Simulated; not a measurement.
Unnamed-code run on TaNi₂ (I4/mmm, 3 atoms in the cell): self-consistent single point

Level of theory: PBEsol, default PAW files made with PBE (plane waves; the unnamed code).

This input was run:

Unnamed-code input:
```yaml
crystal:
  lattice:
    - [-1.580000, 1.580000, 3.975000]
    - [1.580000, -1.580000, 3.975000]
    - [1.580000, 1.580000, -3.975000]
  atoms:
    - { symbol: Ni, position: [0.333000, 0.333000, 0.000000], spin: 2.0 }
    - { symbol: Ni, position: [0.667000, 0.667000, 0.000000], spin: 2.0 }
    - { symbol: Ta, position: [0.000000, 0.000000, 0.000000] }
basis:
  ecutwfc: 30.9 Ry
kpoints:
  mp_grid: { grid: [10, 10, 10], shift: [0.5, 0.5, 0.5] }
hamiltonian:
  xc: pbesol
  pseudopotentials: { kind: paw }
magnetization:
  spin_polarized: true
scf:
  occupations: { method: cold, width: 0.02 Ry }
output:
  forces: true
  eigenvalues: true
  stress: true
```

Log, with long lists cut:

```
WARN dft: RAYON_NUM_THREADS=1 ignored (pool sized by the plan → 1); use --threads N
basis.fft_grid_basis auto: the FFT boxes are laid along the combinations [[1, 0, 1], [0, 1, 1], [0, 0, 1]] of the cell's own vectors, 3.160, 3.160 and 4.560 Å …
Pseudopotentials: kind: paw
Pseudopotential: Ni, paw, valence charge 18
Pseudopotential: Ta, paw, valence charge 13
Crystal: 3 atoms, lattice volume = 39.693 Å³
Basis set: ecut = 420.4159175005146 eV, 777 PW (Γ), FFT grids on a1+a3, a2+a3, a3, exchange–correlation on 48×48×64 points (8 copies of the dense FFT grid, shifted against one another)
Bands: 32, of which v1, the nominal top of the filled ones, is band 25 counted from 1 (24 counted from 0)
Symmetry: 16 space group operations
Space group: I4/mmm (ITA 139), of the structure as read, at distance tolerance 3.4e-5 Å
Magnetic group: BNS 139.531 (UNI 1191), of the structure as read, at distance tolerance 3.4e-5 Å
k-points: 99 of 1000
PAW frozen core: Ni, regenerated for the run's functional, and the local potential with it
PAW frozen core: Ta, regenerated for the run's functional, and the local potential with it
Initial density: superposition of atomic densities (chi_scale 0.1, normalization cell)
Starting moments: Σ|m| = 4 μB on 2 of 3 sites
Initial wavefunctions: pseudopotential atomic-orbital guess
Eigensolver: davidson
Functional: x = pbesol(κ = 0.804, μ = 0.12345679012345678), c = pbesol(β = 0.046)
SCF iter   1: F=—  HF=-21416.941114 eV  |F-HF|=—  |Δ(HF+E_count)|=         —  Δρ=2.17e-1 (↑2.17e-1 ↓1.53e-1)  dr2=1.69e0  dr2_m=1.22e1  M=0.335 μB ∫|m|=0.612 μB  β_m=0.30  ethr=3.10e-3  ⟨swp⟩=4.1  Hψ=20257  notcnv=0
Mixer restart at iter 1: flushing history
all-band conjugate gradients solve this SCF's bands
preconditioner: auto → Kerker (q_TF=auto, 2.826 Å⁻¹)
spin=Collinear: Kerker preconditioning applied to the charge; magnetization (m = ρ↑ − ρ↓) channel mixes plain (no charge-response kernel on spin).
SCF iter   2: F=—  HF=-21415.992918 eV  |F-HF|=—  |Δ(HF+E_count)|=   9.48e-1  Δρ=1.57e-1 (↑1.25e-1 ↓1.57e-1)  dr2=1.28e0  dr2_m=7.11e0  M=0.180 μB ∫|m|=0.401 μB  β_m=0.65  ethr=3.10e-3  ⟨swp⟩=2.5  Hψ=10883  notcnv=0  defer=363
   [... lines left out ...]
SCF iter  11: F=—  HF=-21417.463769 eV  |F-HF|=—  |Δ(HF+E_count)|=   3.31e-4  S|Δr|=    0.00e0  Δρ=2.75e-4 (↑2.70e-4 ↓2.75e-4)  dr2=1.29e-4  dr2_m=3.51e-9  M=-0.000 μB ∫|m|=0.000 μB  β_m=0.51  ethr=5.46e-8  ⟨swp⟩=3.0  Hψ=12801  notcnv=0  defer=370
SCF iter  12: F=—  HF=-21417.463754 eV  |F-HF|=—  |Δ(HF+E_count)|=   1.46e-5  S|Δr|=    0.00e0  Δρ=6.12e-5 (↑6.12e-5 ↓5.87e-5)  dr2=3.62e-6  dr2_m=7.40e-10  M=-0.000 μB ∫|m|=0.000 μB  β_m=0.75  ethr=5.46e-8  ⟨swp⟩=2.0  Hψ=8402  notcnv=0  defer=370
SCF iter  13: F=—  HF=-21417.463754 eV  |F-HF|=—  |Δ(HF+E_count)|=   2.96e-7  S|Δr|=    0.00e0  Δρ=6.19e-6 (↑5.45e-6 ↓6.19e-6)  dr2=3.23e-8  dr2_m=1.06e-10  M=-0.000 μB ∫|m|=0.000 μB  β_m=0.86  ethr=2.04e-10  ⟨swp⟩=9.3  Hψ=28555  notcnv=0
SCF iter  14: F=-21417.463754 eV  HF=-21417.463754 eV  |F-HF|=5.67e-8  |Δ(HF+E_count)|=   8.82e-9  S|Δr|=    0.00e0  Δρ=7.56e-6 (↑7.09e-6 ↓7.56e-6)  dr2=6.62e-8  dr2_m=2.13e-11  M=-0.000 μB ∫|m|=0.000 μB  ethr=6.59e-11  ⟨swp⟩=3.1  Hψ=17113  notcnv=0
SCF 1 converged in 14 iterations: F = -21417.463754 eV  dr2 = 6.62e-8
WARN: the starting moments were not kept: the SCF closed with an absolute magnetisation of 5.4e-6 μB, where they sum to 4 μB in size (2 sites) …
Stability not checked (fill_not_monotonic)
SCF converged after 14 iterations
Magnetization: -0.0000 μB (24.5000 up, 24.5000 down)
Absolute magnetization: 0.0000 μB (∫|ρ↑−ρ↓|, with the PAW one-centre terms)
Spin contamination: 0.0000 ħ² per cell (⟨S²⟩ above its minimum at these occupations)
Per-site moments (μB) at R_I (Å): [(1.213997611759993e-6, 1.070467947471601), (1.2139976115093205e-6, 1.070467947471601), (-1.239931933372446e-6, 1.072139360621622)]
Free energy (F): -21417.463754 eV
Harris-Foulkes:  -21417.463754 eV  (|F-HF|=5.67e-8)
Internal energy: -21417.468989 eV  (E = F + TS)
E sigma→0 (E₀):  -21417.465499 eV
Entropy (-TS):   0.005235 eV (1.745 meV/atom)
Fermi energy:    18.585679 eV
--- Per-component energies (eV) ---
  E_band       = -670.645727
  E_kinetic    = 932.036699
  E_local      = -8068.164967  (includes V_loc(G=0)·N_el)
  E_nonlocal   = 1286.869938
  E_hartree    = 3381.015597
  E_xc         = -386.465349
  E_vxc        = -423.152158  (∫ρ·V_xc dr)
  E_paw        = -11461.040624  (= ΣΔE_a)
  E_vpaw       = -1160.240983  (= ΣTr[D̂ρ^β])
  E_aug_tail   = 0.001093  (compensation charges beyond the density's cutoff)
  E_ewald      = -7102.329600
   [... lines left out ...]
--- Stress (GPa, compression-positive) ---
       -6.992392       0.000000       0.000000
        0.000000      -6.992392       0.000000
        0.000000       0.000000     -10.130137
  P = ⅓ Tr σ = -8.0383 GPa (-80.383 kbar)
  The stress holds the Pulay correction. Without it, at fixed plane waves, as pw.x and ABINIT print it: P = -8.0948 GPa
--- Band table (eV; the first three rows and the last of 198) ---
  k-point 0 ↑: bands = ["-84.3899", "-84.3760", "-49.4483", "-44.9784", "-44.9350", "-44.9306", "-44.9142", "-44.8898", "-44.8859", "-15.9352", "-15.8494", "-15.8466", "10.0659", "15.0391", "15.0846", "15.5255", "15.7350", "16.0792", "16.5594", [...]
  k-point 1 ↑: bands = ["-84.3881", "-84.3774", "-49.4416", "-44.9777", "-44.9386", "-44.9338", "-44.9021", "-44.9012", "-44.8859", "-15.9260", "-15.9191", "-15.9187", "11.1295", "15.1781", "15.3232", "15.4782", "15.5531", "16.1079", "16.2149", [...]
  k-point 2 ↑: bands = ["-84.3859", "-84.3792", "-49.4330", "-44.9747", "-44.9385", "-44.9377", "-44.9181", "-44.8917", "-44.8859", "-16.0134", "-16.0065", "-15.9014", "12.4794", "15.0650", "15.3454", "15.3888", "15.7467", "15.9811", "16.3291", [...]
  k-point 98 ↓: bands = ["-84.3879", "-84.3781", "-49.4511", "-44.9519", "-44.9499", "-44.9309", "-44.9291", "-44.8843", "-44.8841", "-15.9542", "-15.8500", "-15.8157", "12.0656", "12.8644", "14.1240", "14.5027", "16.1664", "16.2189", "16.3537", [...]
```

The run converged in 14 iterations.

The starting cell comes from a database of published, mostly measured structures (it also holds non-ambient and calculated ones), without a prior relaxation at this level. Spin-orbit coupling is off. The starting moments vanished: the run ended non-magnetic, which need not be the lowest state. The program warned that a starting moment was not kept. With a pressure of about -8 GPa the cell is away from its equilibrium volume at this level. The unnamed code's pressure includes its estimate of the finite-basis (Pulay) stress.
